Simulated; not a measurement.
Levels about the gap of amorphous indium oxide (In42O63) (105 atoms in a cell of 1546 Å³, 6.26 g/cm³; zone centre alone, so wide bands show as single levels with stretches between that a denser mesh fills), at the geometry that PBE relaxed, where it gives -2.9 GPa on a denser mesh. The participation number counts the atoms over which a state spreads; weights are charges in smoothed Voronoi cells. The levels come from a single point, so bond lengths are those of that geometry. Method of the levels: PBE, scalar-relativistic without spin-orbit coupling. Sampling: the zone centre alone; Fermi-Dirac width 0.02 eV; no spin polarisation. At PBE the levels at the filled edge of the gap are localised (band-tail or defect states). The spacing of 0.29 eV between the highest filled and the lowest empty level is a value of this cell at the zone centre.

It comes from a melt-quench run on a machine-learned potential (CHGNet), relaxed afterwards by DFT. O atoms were pushed apart under 1.9 Å during the dynamics, to hinder bonds among them. The hot cell started wider than the set density and was brought back towards it in steps. It is the lowest in DFT energy of 4 quenches. It is a model cell: composition and starting density were chosen by hand, and all elements were melted together. No dispersion term was used. Its density started from a set value of 6.26 and ended at 6.26 g/cm³. Cooling (nominally 180 K/ps over its main leg) ran many orders faster than in experiment, which tends to leave more defects and strain. Values belong to this one cell and scatter from quench to quench. The volume was held where the preparation left it and the shape relaxed, at a PBE pressure of -2.9 GPa (tension). Stress components on the final sampling reach 2.9 GPa.

| E - E(highest filled), eV | filling | participation number | largest on | weight O | weight In |
|---|---|---|---|---|---|
| -0.31 | filled | 17.9 | O, 3 neighbours | 0.95 | 0.05 |
| -0.26 | filled | 11.4 | O, 3 neighbours | 0.95 | 0.05 |
| -0.25 | filled | 21.3 | O, 3 neighbours | 0.94 | 0.06 |
| -0.20 | filled | 16.1 | O, 3 neighbours | 0.95 | 0.05 |
| -0.13 | filled | 15.4 | O, 3 neighbours | 0.95 | 0.05 |
| -0.08 | filled | 6.6 | O, 3 neighbours | 0.95 | 0.05 |
| 0.00 | filled | 6.0 | O, 3 neighbours | 0.95 | 0.05 |
| 0.29 | empty | 95.1 | O, 3 neighbours | 0.58 | 0.42 |
| 2.61 | empty | 57.1 | In, 5 neighbours | 0.63 | 0.37 |
| 2.74 | empty | 59.1 | In, 4 neighbours | 0.63 | 0.37 |
| 2.77 | empty | 69.9 | In, 4 neighbours | 0.62 | 0.38 |
| 2.84 | empty | 68.7 | In, 5 neighbours | 0.63 | 0.37 |
| 2.87 | empty | 66.2 | In, 4 neighbours | 0.63 | 0.37 |
| 3.00 | empty | 69.3 | In, 6 neighbours | 0.62 | 0.38 |

Most localised among these is the filled level at +0.00 eV, on a O atom, which has 3 neighbours (In 2.08 Å, In 2.10 Å, In 2.11 Å).
